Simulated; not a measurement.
# A computed series for K2TiF6: response to strain

The reference is K₂TiF₆ (space group P-3m1, No. 164; a = 5.701 Å, c = 4.603 Å). Axes: x lies along a and z along c of the hexagonal cell.

Strains are applied to the cell and any free atomic positions relax; under biaxial strain the out-of-plane vector relaxes too.

Level of theory: plane-wave PAW DFT at the r2SCAN level (unnamed code 500 eV), spin-orbit coupling left out.

Notes on the quantities. pressure: mean of the normal stresses, compression positive.

| variant | volume per atom | band gap | width of the top valence band | pressure |
|---|---|---|---|---|
| base | 14.40 Å³ | 5.48 eV | 0.18 eV | -0.01 GPa |
| biaxial strain −2.28 %, plane normal [001], relaxed out of plane | 14.00 Å³ | 5.52 eV | 0.21 eV | 1.26 GPa |
| biaxial strain +1.49 %, plane normal [001], relaxed out of plane | 14.68 Å³ | 5.44 eV | 0.18 eV | -0.71 GPa |
| biaxial strain +3.05 %, plane normal [001], relaxed out of plane | 15.00 Å³ | 5.41 eV | 0.15 eV | -1.34 GPa |
| isotropic strain −5.99 % | 11.96 Å³ | 5.57 eV | 0.27 eV | 10.97 GPa |
| isotropic strain −2.85 % | 13.20 Å³ | 5.51 eV | 0.20 eV | 3.82 GPa |
| isotropic strain +1.27 % | 14.95 Å³ | 5.47 eV | 0.16 eV | -1.14 GPa |

Whether these cells are dynamically stable was not tested. All final runs are without spin polarisation.
